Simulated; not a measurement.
Start of a relaxation of (ScAs)7/(KF)7 rock salt (110) superlattice on ScAs (ScAs held in this type, which need not be the stable form):

```xyz
28
Lattice="3.8781 0.0000 0.0000 0.0000 5.4820 0.0000 0.0000 0.0000 26.8526" Properties=species:S:1:pos:R:3 pbc="T T T"
Sc     0.0000     0.0000     0.0000
As     0.0000     2.7410     0.0000
Sc     1.9391     2.7410     1.9391
As     1.9391     0.0000     1.9391
Sc     0.0000     0.0000     3.8781
As     0.0000     2.7410     3.8781
Sc     1.9391     2.7410     5.8172
As     1.9391     0.0000     5.8172
Sc     0.0000     0.0000     7.7562
As     0.0000     2.7410     7.7562
Sc     1.9391     2.7410     9.6953
As     1.9391     0.0000     9.6953
Sc     0.0000     0.0000    11.6344
As     0.0000     2.7410    11.6344
K      1.9391     2.7410    13.5524
F      1.9391     0.0000    13.5524
K      0.0000     0.0000    15.4494
F      0.0000     2.7410    15.4494
K      1.9391     2.7410    17.3465
F      1.9391     0.0000    17.3465
K      0.0000     0.0000    19.2435
F      0.0000     2.7410    19.2435
K      1.9391     2.7410    21.1405
F      1.9391     0.0000    21.1405
K      0.0000     0.0000    23.0376
F      0.0000     2.7410    23.0376
K      1.9391     2.7410    24.9346
F      1.9391     0.0000    24.9346
```

Computed with PBE (plane waves to 420 eV, PAW). Spin–orbit coupling is left out. Its k-point mesh 10×7×2, Fermi–Dirac width 0.05 eV.

Held fixed: cell quantities a, b, angles; free forces relaxed under 0.02 eV/Å.

**Question.** What does it relax into, and how much energy is released?

**Answer.** The energy falls by 1.272 eV, and the end has space group Pmmm, which the start had and the run cannot lower.

```xyz
28
Lattice="3.8781 0.0000 0.0000 0.0000 5.4820 0.0000 0.0000 0.0000 27.3224" Properties=species:S:1:pos:R:3 pbc="T T T"
Sc     0.0000     0.0000     0.1386
As     0.0000     2.7410     0.1241
Sc     1.9391     2.7410     2.0268
As     1.9391     0.0000     2.0103
Sc     0.0000     0.0000     3.9882
As     0.0000     2.7410     3.9841
Sc     1.9391     2.7410     5.9189
As     1.9391     0.0000     5.9189
Sc     0.0000     0.0000     7.8496
As     0.0000     2.7410     7.8538
Sc     1.9391     2.7410     9.8111
As     1.9391     0.0000     9.8276
Sc     0.0000     0.0000    11.6993
As     0.0000     2.7410    11.7138
K      1.9391     2.7410    14.0812
F      1.9391     0.0000    13.4400
K      0.0000     0.0000    15.6788
F      0.0000     2.7410    15.9365
K      1.9391     2.7410    17.7254
F      1.9391     0.0000    17.6036
K      0.0000     0.0000    19.5801
F      0.0000     2.7410    19.5801
K      1.9391     2.7410    21.4348
F      1.9391     0.0000    21.5567
K      0.0000     0.0000    23.4815
F      0.0000     2.7410    23.2237
K      1.9391     2.7410    25.0791
F      1.9391     0.0000    25.7202
```
